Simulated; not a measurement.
# (ZnSe)4/(HgS)5 zinc blende (111) superlattice on ZnSe (HgS held in this type, which need not be the stable form)

A (111) superlattice of 4 double layers of ZnSe and 5 of HgS (both in the zinc blende type), in-plane lattice that of ZnSe; the cell holds Zn4Se4Hg5S5 (HgS held in this type, which need not be the stable form).

Method: PBE (plane waves to 420 eV, PAW). Spin–orbit coupling is left out; with elements this heavy it can move edges by tenths of an eV. Its k-point mesh 9×9×1, Fermi–Dirac width 0.01 eV.

- period = 31.23 Å
- in-plane lattice vector = 4.054 Å
- strain of bulk HgS held on this lattice, in plane and along the normal = -4.32 %, then +3.85 %
- PBE gap of the superlattice over the mesh and listed points off it = under 0.05 eV
- slope of the mean potential energy in ZnSe = +2.1 MV/cm × e
- slope of the mean potential energy in HgS = -1.5 MV/cm × e

```xyz
18
Lattice="4.0538 0.0000 0.0000 -2.0269 3.5107 0.0000 0.0000 0.0000 31.2298" Properties=species:S:1:pos:R:3 pbc="T T T"
Zn     0.0000     0.0000    -0.1149
Se     0.0000     0.0000     2.3648
Zn     0.0000     2.3404     3.2004
Se     0.0000     2.3404     5.6724
Zn     2.0269     1.1702     6.5099
Se     2.0269     1.1702     8.9836
Zn     0.0000     0.0000     9.8166
Se     0.0000     0.0000    12.2813
Hg     0.0000     2.3404    13.5208
S      0.0000     2.3404    16.0412
Hg     2.0269     1.1702    17.0907
S      2.0269     1.1702    19.6335
Hg     0.0000     0.0000    20.6797
S      0.0000     0.0000    23.2253
Hg     0.0000     2.3404    24.2673
S      0.0000     2.3404    26.8160
Hg     2.0269     1.1702    27.8609
S      2.0269     1.1702    30.4293
```
